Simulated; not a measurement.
A structure of monoclinic HfO2 (1 0 0) on wurtzite GaN (1 1 0) (film strained to the substrate, started from cuts of the bulks and a machine-learned relaxation; slabs Ga18N18 and Hf12O24, which can lie off the formulas) off equilibrium:

```yaml
crystal:
  lattice:
    - [5.57456, 0.00000, 0.07797]
    - [0.00000, 5.24310, -0.03882]
    - [-0.95937, -2.40752, 29.73937]
  atoms:
    - { symbol: Ga, position: [0.45528, 0.39060, 0.02311] }
    - { symbol: Ga, position: [0.14875, 0.90715, 0.02504] }
    - { symbol: N, position: [0.47274, 0.75296, 0.01769] }
    - { symbol: N, position: [0.12676, 0.28394, 0.02018] }
    - { symbol: Ga, position: [0.96589, 0.42043, 0.07330] }
    - { symbol: Ga, position: [0.63549, 0.91182, 0.07251] }
    - { symbol: N, position: [0.96952, 0.79634, 0.07489] }
    - { symbol: N, position: [0.63485, 0.29006, 0.07459] }
    - { symbol: Ga, position: [0.46934, 0.44336, 0.12804] }
    - { symbol: Ga, position: [0.13887, 0.94626, 0.12884] }
    - { symbol: N, position: [0.47157, 0.81966, 0.12755] }
    - { symbol: N, position: [0.13606, 0.32191, 0.12827] }
    - { symbol: Ga, position: [0.97297, 0.47147, 0.18198] }
    - { symbol: Ga, position: [0.63988, 0.97077, 0.18188] }
    - { symbol: N, position: [0.97308, 0.84760, 0.18222] }
    - { symbol: N, position: [0.63997, 0.34718, 0.18220] }
    - { symbol: Ga, position: [0.47686, 0.49877, 0.23600] }
    - { symbol: Ga, position: [0.14441, 0.99907, 0.23620] }
    - { symbol: N, position: [0.47725, 0.87465, 0.23599] }
    - { symbol: N, position: [0.14403, 0.37480, 0.23602] }
    - { symbol: Ga, position: [0.98050, 0.52662, 0.28987] }
    - { symbol: Ga, position: [0.64786, 0.02582, 0.29050] }
    - { symbol: N, position: [0.98115, 0.90271, 0.28990] }
    - { symbol: N, position: [0.64769, 0.40170, 0.28994] }
    - { symbol: Ga, position: [0.48485, 0.55162, 0.34406] }
    - { symbol: Ga, position: [0.15371, 0.05500, 0.34396] }
    - { symbol: N, position: [0.48663, 0.92811, 0.34446] }
    - { symbol: N, position: [0.15179, 0.43027, 0.34350] }
    - { symbol: Ga, position: [0.98915, 0.58402, 0.39811] }
    - { symbol: Ga, position: [0.65754, 0.07283, 0.40003] }
    - { symbol: N, position: [0.99178, 0.95894, 0.39771] }
    - { symbol: N, position: [0.65866, 0.44848, 0.39743] }
    - { symbol: Ga, position: [0.48825, 0.59289, 0.44930] }
    - { symbol: Ga, position: [0.17434, 0.11815, 0.44921] }
    - { symbol: N, position: [0.50121, 0.96222, 0.45396] }
    - { symbol: N, position: [0.15894, 0.49767, 0.45008] }
    - { symbol: Hf, position: [0.66576, 0.07934, 0.52369] }
    - { symbol: Hf, position: [0.33222, 0.08027, 0.61210] }
    - { symbol: Hf, position: [0.82872, 0.60367, 0.61208] }
    - { symbol: Hf, position: [0.16944, 0.54311, 0.52705] }
    - { symbol: O, position: [0.99278, 0.17030, 0.50261] }
    - { symbol: O, position: [0.12613, 0.81483, 0.64261] }
    - { symbol: O, position: [0.62558, 0.89702, 0.64291] }
    - { symbol: O, position: [0.51568, 0.41835, 0.50462] }
    - { symbol: O, position: [0.88008, 0.75894, 0.55035] }
    - { symbol: O, position: [0.13289, 0.37093, 0.58476] }
    - { symbol: O, position: [0.63184, 0.28364, 0.58511] }
    - { symbol: O, position: [0.37664, 0.86886, 0.55024] }
    - { symbol: Hf, position: [0.68600, 0.16302, 0.70149] }
    - { symbol: Hf, position: [0.23443, 0.13962, 0.77943] }
    - { symbol: Hf, position: [0.73333, 0.71321, 0.77959] }
    - { symbol: Hf, position: [0.18511, 0.61035, 0.70120] }
    - { symbol: O, position: [0.87933, 0.41485, 0.66895] }
    - { symbol: O, position: [0.05015, 0.87811, 0.81358] }
    - { symbol: O, position: [0.54914, 0.00768, 0.81403] }
    - { symbol: O, position: [0.37929, 0.32460, 0.66927] }
    - { symbol: O, position: [0.92057, 0.90975, 0.73082] }
    - { symbol: O, position: [0.02232, 0.42167, 0.75136] }
    - { symbol: O, position: [0.52334, 0.40063, 0.75161] }
    - { symbol: O, position: [0.42100, 0.89177, 0.73094] }
    - { symbol: Hf, position: [0.57611, 0.26488, 0.87107] }
    - { symbol: Hf, position: [0.10341, 0.21183, 0.94472] }
    - { symbol: Hf, position: [0.60781, 0.81491, 0.94677] }
    - { symbol: Hf, position: [0.07610, 0.68014, 0.87048] }
    - { symbol: O, position: [0.76242, 0.51985, 0.83691] }
    - { symbol: O, position: [0.96153, 0.88370, 0.97145] }
    - { symbol: O, position: [0.49656, 0.17023, 0.96904] }
    - { symbol: O, position: [0.26174, 0.38928, 0.83661] }
    - { symbol: O, position: [0.80383, 0.98379, 0.89752] }
    - { symbol: O, position: [0.87083, 0.47048, 0.91825] }
    - { symbol: O, position: [0.36836, 0.52551, 0.91742] }
    - { symbol: O, position: [0.29979, 0.99120, 0.89842] }
```

Level of theory: PBE (plane waves to 420 eV, PAW). No spin–orbit coupling; the runs are not spin-polarised. Its k-point mesh 4×5×1, Fermi–Dirac width 0.05 eV.

Q: What forces act on the atoms (eV/Å, in the order given), and what is the pressure?

A: 
```tsv
atom	Fx	Fy	Fz
Ga1	0.166	0.003	0.167
Ga2	-0.109	-0.169	0.061
N3	0.120	0.137	-0.309
N4	-0.027	-0.131	-0.113
Ga5	-0.103	-0.056	0.139
Ga6	0.135	0.110	0.073
N7	-0.028	-0.011	-0.118
N8	0.102	-0.063	-0.070
Ga9	0.001	-0.025	0.192
Ga10	-0.059	-0.017	0.191
N11	0.000	0.022	-0.195
N12	0.023	0.004	-0.229
Ga13	-0.011	-0.014	0.087
Ga14	0.080	0.020	0.102
N15	0.043	0.037	-0.072
N16	0.007	0.041	-0.088
Ga17	-0.026	-0.042	0.033
Ga18	-0.022	-0.009	0.023
N19	0.016	0.046	-0.010
N20	-0.009	0.041	-0.042
Ga21	0.021	-0.042	-0.028
Ga22	0.061	-0.002	-0.060
N23	0.012	0.003	0.075
N24	0.009	0.037	0.070
Ga25	-0.058	-0.037	-0.156
Ga26	-0.042	-0.025	-0.164
N27	-0.001	0.016	0.148
N28	-0.014	0.012	0.141
Ga29	-0.070	-0.083	-0.168
Ga30	0.150	0.067	-0.147
N31	-0.056	-0.079	0.135
N32	0.101	-0.074	0.169
Ga33	0.130	-0.014	-0.385
Ga34	0.027	0.011	-0.124
N35	0.093	0.201	0.438
N36	-0.158	-0.153	0.326
Hf37	0.151	0.068	-0.820
Hf38	-0.220	-0.008	-0.546
Hf39	-0.231	0.030	-0.571
Hf40	0.154	-0.157	-0.683
O41	-0.023	-0.144	0.209
O42	-0.003	-0.041	0.209
O43	-0.001	0.060	0.209
O44	0.002	0.217	0.248
O45	-0.078	-0.099	0.130
O46	-0.116	0.002	0.185
O47	-0.156	0.080	0.355
O48	0.002	0.082	0.280
Hf49	0.172	-0.033	0.047
Hf50	-0.215	0.037	0.018
Hf51	-0.206	-0.057	0.008
Hf52	0.154	0.059	0.054
O53	0.063	0.011	0.008
O54	0.049	0.058	-0.133
O55	0.067	-0.072	-0.129
O56	0.054	0.017	0.036
O57	0.089	-0.007	0.018
O58	-0.110	-0.049	-0.017
O59	-0.106	0.056	0.014
O60	0.114	0.005	0.022
Hf61	0.142	-0.055	0.940
Hf62	-0.181	0.047	0.256
Hf63	-0.270	-0.013	0.533
Hf64	0.207	0.129	0.896
O65	-0.066	0.074	-0.421
O66	-0.019	-0.058	-0.068
O67	0.065	0.189	-0.072
O68	-0.029	-0.104	-0.414
O69	0.279	0.060	-0.324
O70	-0.179	0.028	-0.172
O71	-0.226	-0.029	-0.108
O72	0.170	-0.147	-0.288
```

Pressure: -0.55 GPa.
